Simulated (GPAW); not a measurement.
GPAW run on SrTiO3 (Pm-3m, 5 atoms in the cell): self-consistent single point.

Method: revPBE+U, GPAW PAW datasets revPBE (gpaw-data 1.0.1) (plane waves; GPAW).

```xyz
5
Lattice="3.9937 0.0000 0.0000 0.0000 3.9937 0.0000 0.0000 0.0000 3.9937" Properties=species:S:1:pos:R:3 pbc="T T T"
Sr     0.0000     0.0000     0.0000
Ti     1.9968     1.9968     1.9968
O      1.9968     0.0000     1.9968
O      0.0000     1.9968     1.9968
O      1.9968     1.9968     0.0000
```

Reference input (self-consistent single point, DFT revPBE, plane waves, GPAW PAW datasets revPBE (gpaw-data 1.0.1)): mode = pw; ecut = 900 eV; xc = revPBE; kpts = 4 4 4; mesh shift (steps) = 0 0 0; occupations.name = methfessel-paxton; occupations.width = 0.02 eV; occupations.order = 0; nbands = -4; convergence.density = 1e-05 e/electron; convergence.energy = 1e-05 eV/electron; convergence.bands = -2. This run's input differs from it in these lines:

```diff
@@ -17,2 +17,3 @@
             xc='revPBE',
+            setups={'Ti': ':d,8.0'},
             kpts={'size': (4, 4, 4), 'gamma': True},
```

Output (repeated stretches shortened):

```
     iter     time        total  log10-change:
                         energy   eigst   dens
iter:   1 --:--:--   -40.218487   +0.71
iter:   2 --:--:--   -38.100623   -0.07  -0.92
iter:   3 --:--:--   -32.622601   +0.32  -0.98
iter:   4 --:--:--   -32.678268   -0.07  -1.32
iter:   5 --:--:--   -33.341568   -0.73  -1.43
   [... 5 lines left out ...]
iter:  11 --:--:--   -32.877681   -2.87  -2.21
iter:  12 --:--:--   -32.876336   -1.92  -2.26
iter:  13 --:--:--   -32.875709   -2.49  -3.00
iter:  14 --:--:--   -32.875582   -2.93  -3.08
iter:  15 --:--:--   -32.875509c  -2.97  -3.09
iter:  16 --:--:--   -32.876323   -2.48  -2.79
   [... lines left out ...]
iter:  34 --:--:--   -32.874966c  -6.25  -4.50
iter:  35 --:--:--   -32.874966c  -2.26  -4.69
iter:  36 --:--:--   -32.874966c  -2.60  -5.18c
iter:  37 --:--:--   -32.874966c  -2.69  -5.22c
iter:  38 --:--:--   -32.874966c  -3.44  -5.16c
iter:  39 --:--:--   -32.874966c  -3.60  -5.12c
iter:  40 --:--:--   -32.874966c  -3.75  -5.18c
   [... 3 lines left out ...]
iter:  44 --:--:--   -32.874966c  -5.72  -5.42c
iter:  45 --:--:--   -32.874966c  -6.14  -5.96c
iter:  46 --:--:--   -32.874966c  -6.50  -5.93c
iter:  47 --:--:--   -32.874966c  -7.24  -5.97c
iter:  48 --:--:--   -32.874966c  -7.85c -6.01c
Converged after 48 iterations.

Dipole moment: (-0.000009, -0.000009, -0.000009) |e|*Ang

Energy contributions relative to reference atoms: (reference = -115856.614496)

Kinetic:        +28.606739
Potential:      -34.220347
External:        +0.000000
XC:             -28.101927
Entropy (-ST):   +0.000000
Local:           +0.840568
SIC:             +0.000000
--------------------------
Free energy:    -32.874966
Extrapolated:   -32.874966

Showing only first 2 kpts
 Kpt  Band  Eigenvalues  Occupancy
  0    18      5.77008    2.00000
  0    19      5.77008    2.00000
  0    20      9.37654    0.00000
  0    21      9.37654    0.00000

  1    18      5.55726    2.00000
  1    19      5.55726    2.00000
  1    20      9.48954    0.00000
  1    21     10.28500    0.00000

Fermi level: 7.17857

Gap: 3.108 eV
Transition (v -> c):
   [... lines left out ...]
Direct gap: 3.606 eV
   [... lines left out ...]
Energy (eV): -32.874966

Forces in eV/Ang:
  0 Sr   -0.00000   -0.00000   -0.00000
  1 Ti   -0.00000    0.00000   -0.00000
  2 O     0.00000    0.00000    0.00000
  3 O     0.00000   -0.00000    0.00000
  4 O     0.00000   -0.00000    0.00000

Stress tensor:
    -0.004898     0.000000     0.000000
     0.000000    -0.004898     0.000000
     0.000000     0.000000    -0.004898
Stress (GPa, Voigt): [-0.7848 -0.7848 -0.7848  0.      0.      0.    ]
```

The run converged in 48 iterations. GPAW prints stress with tension positive. Against the reference run the gap on the mesh goes from 1.775 to 3.108 eV.

The starting cell comes from a database of computed structures (which also holds hypothetical and non-ambient phases and stackings), without a prior relaxation at this level. Its lattice was rescaled by a random factor within 2.5 % of one. Spin polarisation is off. The U value (8 eV on Ti d) is a test value; Ti is formally d0 here, a closed shell.
